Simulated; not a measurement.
Pd (fcc), cell Pd32, started from the crystal, held near 4 GPa [in the run: it stayed crystalline; mean temperature 296 K (target 300 K)]; MD at a mean temperature of 296 K and a mean pressure of 3.9 GPa, 6.4 ps sampled (in preparation the cell's shape was held), k-points: 2x2x2 mesh shifted by half a step, no spin polarisation or spin-orbit coupling.

Prepared at the same level. On the run's last frame a denser k-mesh moved the forces by 0.024 eV/Å rms, the static pressure by -0.30 GPa and the free energy by -20 meV/atom, which is about how far such values are converged. Warnings of the run: stress scf threshold loose, symmetry auto disabled.

Task: What Pd-Pd-Pd angle; first peak of g(r); coordination of Pd (bonds up to Pd-Pd 3.38 Å) does PBE give?

Result: 
| Quantity | Result |
|---|---|
| Pd-Pd-Pd angle | mean 98°, spread 36°, highest histogram bin centred at 58.5°, the next one at 61.5° almost as high |
| first peak of g(r) | 2.77 Å, height 9.2 |
| coordination of Pd (bonds up to Pd-Pd 3.38 Å) | 12.00 (12-fold 100 %) |
